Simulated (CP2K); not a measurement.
CP2K 2026.2, DFT, PBE, Gaussian and plane waves, DZVP-MOLOPT bases, GTH-PBE potentials: Li3P (from the phase in space group 194, mp-736) (Li6P2), 8 atoms. Basis and mesh were picked for this test and aren't claimed converged.

| Quantity | Value |
|---|---|
| cell | 4.22, 4.22, 7.55 Å; 90, 90, 120° |
| SCF method | diagonalisation with mixing (no OT or OUTER_SCF section) |
| task | scf |
| basis | Li=DZVP-MOLOPT-SR-GTH-q3 P=DZVP-MOLOPT-SR-GTH-q5 |
| GLOBAL/RUN_TYPE | ENERGY_FORCE |
| GLOBAL/PRINT_LEVEL | LOW |
| QS/METHOD | GPW |
| QS/EPS_DEFAULT | 1e-12 |
| MGRID/CUTOFF | 400 Ry |
| MGRID/REL_CUTOFF | 50 Ry |
| SCF/SCF_GUESS | ATOMIC |
| SCF/EPS_SCF | 1e-06 |
| SCF/MAX_SCF | 150 |
| SCF/DIAGONALIZATION/ALGORITHM | STANDARD |
| SCF/ADDED_MOS | 6 |
| SCF/SMEAR/METHOD | FERMI_DIRAC |
| SCF/SMEAR/ELECTRONIC_TEMPERATURE | [K] 300 |
| KPOINTS/SCHEME | MONKHORST-PACK 6 6 4 |
| KPOINTS/GAMMA_CENTERED | T |
| GLOBAL/PREFERRED_DIAG_LIBRARY | ELPA (default) |
| MGRID/NGRIDS | 4 (default) |
| basis functions | 62 |

Settings of this run: SCF/MIXING/METHOD = BROYDEN_MIXING, SCF/MIXING/ALPHA = 0.4, SCF/MIXING/NBUFFER = 8, SCF/MIXING/BETA = 2.5, SCF/MIXING/NMIXING = 2, SCF/MIXING/NSKIP = 0; 2 ranks.

```
step       method  convergence  change of energy (Ha)
----  -----------  -----------  ---------------------
1     NoMix/Diag.   0.75331932              -5.88E+01
2     Broy./Diag.   0.02071017               1.27E+00
3     Broy./Diag.   0.15044941              -5.02E-02
4     Broy./Diag.   0.00538117              -5.31E-01
5     Broy./Diag.   0.00722545              -7.45E-02
6     Broy./Diag.   0.01546333              -2.20E-03
7     Broy./Diag.   0.00587759               2.23E-02
8     Broy./Diag.   0.00453517               2.78E-02
9     Broy./Diag.   0.00159199              -1.86E-04
10    Broy./Diag.   0.00284322              -1.43E-02
11    Broy./Diag.   0.00108395              -6.67E-03
12    Broy./Diag.   0.00066488              -3.42E-03
13    Broy./Diag.   0.00034188               6.51E-05
14    Broy./Diag.   0.00024645               3.53E-04
15    Broy./Diag.   0.00030172               6.05E-04
16    Broy./Diag.   0.00007725               2.82E-04
17    Broy./Diag.   0.00001496               1.70E-04
18    Broy./Diag.   0.00000485               1.64E-05
19    Broy./Diag.   0.00001368              -2.34E-05
20    Broy./Diag.   0.00000663              -1.68E-05
21    Broy./Diag.   0.00000643              -1.29E-05
22    Broy./Diag.   0.00000337              -1.58E-06
23    Broy./Diag.   0.00000109               2.09E-06
24    Broy./Diag.   0.00000225               7.24E-06
25    Broy./Diag.   0.00000059               1.87E-06
```

It converged after 25 SCF steps.

**Question.** The cycle is slow. Which setting should be changed?

**Answer.** This is not unique; one that fits is SCF/MIXING/BETA = 0.5 (default) (11 SCF steps) or SCF/MIXING/BETA = 0.25 (11 SCF steps), all else kept. The first change moves the result by: energy under 0.001 meV/atom, forces (largest component) under 0.001 meV/Å. Counts are of single runs.
